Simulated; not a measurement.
ZnO under load (space group P6_3mc), PBEsol with spin-orbit coupling, rigid bands. Condition of this run: hydrostatic pressure 10 GPa (the target of the relaxation). Band gap 0.77 eV, N_c = 1.60e18 cm⁻³ and N_v = 6.82e19 cm⁻³ at 300 K, conductivity masses along z (a = (3.17, 0.00, 0.00) Å; b = (-1.58, 2.74, 0.00) Å; c = (0.00, 0.00, 5.11) Å) of 0.169 mₑ (electrons) and 2.72 mₑ (holes). Take k_BT = 0.02585 eV.

Q: A film of it is 5 nm thick, with its normal along the direction named. Estimate the confinement energies in an infinite well.

A: ħ²π²/(2m t²) = 0.376 eV·nm²/(m/mₑ × t²) gives 89.0 meV for electrons and 5.53 meV for holes, so the gap would widen to about 0.86 eV. Finite barriers and nonparabolic bands lower this, and with several valleys or bands the heaviest mass along the normal sets the lowest level, not this average.

Q: What thermal injection velocity √(2k_BT/πm) limits a ballistic channel along the direction named?

A: 1.31e7 cm/s for electrons and 3.26e6 cm/s for holes, a ratio of √(m_h/m_e) = 4.01, for dilute carriers.

Q: Find the intrinsic carrier density and the intrinsic Fermi level.

A: n_i = √(N_c N_v) exp(−E_g/2k_BT) = 1.04e19 × exp(−14.89) = 3.6e12 cm⁻³. The level lies (k_BT/2) ln(N_v/N_c) = 49 meV from mid-gap (positive towards the conduction band). Each 0.1 eV added to the gap lowers n_i by a factor of 6.9.

Rigid bands with the computed gap. PBEsol puts the gap of ZnO far too low, so the real intrinsic density is lower by many orders of magnitude. The masses take one relaxation time for all states.
